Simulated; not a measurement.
Cell and atoms of amorphous Al$_{32}$O$_{48}$:

```xyz
80
Lattice="9.7576 -0.3406 -0.2592 -0.3406 9.6179 -0.2743 -0.2592 -0.2743 9.7960" Properties=species:S:1:pos:R:3 pbc="T T T"
Al     3.8205     5.5702     8.7906
Al     8.1374     3.2248     7.8262
Al     1.9641     6.8300     6.2716
Al     6.8470     5.9529     7.7249
Al     3.5941     3.2164     6.5696
Al     0.0233     4.2580     0.6747
Al     5.4392     0.9077     1.1248
Al    -0.1400     0.8912     6.9289
Al     2.8230     3.7630     1.8427
Al     2.9161     8.2799     0.3001
Al     7.7552     6.1143     0.7303
Al     5.5347     1.3808     6.5322
Al     5.5545     3.2092     8.9665
Al     7.2318     1.5171     3.7914
Al     3.0900     0.6338     2.9871
Al     7.6161     8.7570     9.0144
Al     7.0975     7.1051     3.1733
Al     8.8529     7.0078     5.6067
Al     9.4808    -0.3201     2.2899
Al     0.1761     5.4926     3.4824
Al     4.9686     2.9783     3.6130
Al     6.7530     8.8123     5.8983
Al     4.5449     6.0035     1.7466
Al     7.8222     4.3148     4.9193
Al     4.8397     8.2847     8.2710
Al     0.5122     1.8068    -0.0081
Al     4.2005     7.9830     4.3279
Al     2.6695     0.2831     7.7425
Al     2.8874     5.7251     3.9354
Al     0.7260     6.3201     8.6453
Al     1.2566     9.4024     4.7486
Al     0.7427     3.1460     5.6635
O      4.3158     4.0610     7.9598
O      8.6477     0.9698     3.0505
O      5.1733     6.5703     7.9219
O      7.2754     7.1537     6.3935
O      6.3351     6.1304     1.8937
O      1.2211     1.4247     5.6831
O      2.2423     4.0435     5.8186
O      0.2265     6.7246     6.9909
O      9.2454     2.3705     6.6514
O      3.7618     1.5659     7.2930
O      1.3182     7.6508     0.1905
O      1.1650     6.6229     4.5218
O      1.8827     8.6645     6.2772
O      8.1863     5.9945     4.1813
O      9.5125     0.0786     0.5312
O      1.0941     0.8978     8.3602
O      3.3146     2.3715     2.8763
O      3.7000     4.8223     0.6444
O      3.5588     6.6481     5.3786
O      6.0141     8.0258     4.2264
O      6.4907     2.3497     7.7204
O      2.3705     6.0923     7.9174
O      6.7625     4.6083     9.2162
O      8.2813     7.7344     2.0334
O      4.7831     2.6607     5.3690
O     -0.2074     4.8761     8.9641
O      9.1501     8.6892     5.1070
O      5.1817     9.1507     6.7187
O      5.7387     1.3312     2.8487
O      3.8519     0.0330     1.5347
O      8.6261     2.3204     9.3790
O      3.1939     8.8552     8.5870
O      3.5419    -0.1584     4.5035
O      6.9577     0.8617     5.4263
O      7.5667     4.5862     6.6573
O      6.8195     3.3096     3.9176
O      4.2930     4.6406     3.1767
O      9.4598     3.8085     4.3668
O      4.2801     7.1582     0.2987
O      7.6970     6.9519     9.0847
O      8.2539    -0.1755     7.6493
O      3.6463     7.0637     2.8790
O      9.0352     5.0425     1.5943
O      1.7389     4.8501     2.8190
O      6.4877    -0.2134     0.0225
O      1.3915     0.0130     3.2092
O      1.3992     3.0712     0.9132
O      5.2753     2.4551     0.4215
```

Computed with PBE, scalar-relativistic without spin-orbit coupling (plane waves to 420 eV, PAW).

Preparation: random packing, a CHGNet melt and quench, and a DFT relaxation. O atoms were pushed apart under 1.9 Å during the dynamics, to hinder bonds among them. The hot cell started wider than the set density and was brought back towards it in steps. It is the lowest in DFT energy of 2 quenches. It is a model cell: composition and starting density were chosen by hand, and all elements were melted together. No dispersion term was used. A short ab initio anneal came between quench and relaxation. Its density started from a set value of 3.05 and ended at 2.95 g/cm³. Cooling (nominally 83 K/ps over its main leg) ran many orders faster than in experiment, which tends to leave more defects and strain. Values belong to this one cell and scatter from quench to quench. Volume and shape were free in the relaxation.

Neighbours within Al-Al 2.66 Å, Al-O 2.26 Å, O-O 1.58 Å count as bonded. Two cations that share two anions don't count as bonded, nor two that share one unless they lie closer than Al-Al 2.59 Å.

Problem. Give the coordination numbers, mean bond lengths and angles.

Solution. 
```
Quantity                                                          Result
---------------------------------  -------------------------------------
Mean coordination of Al by anions            4.44 (18 with 4, 14 with 5)
Mean coordination of O              2.96 (4 with 2, 42 with 3, 2 with 4)
Mean Al-O bond                     1.837 Å (spread 0.086 Å, 142 counted)
Bond angle at Al                               mean 107.8°, spread 21.7°
Bond angle at O                                mean 116.3°, spread 18.3°
```

Problem. List the pairs of like atoms that count as bonded by the rules above.

Solution. There are none by these rules.
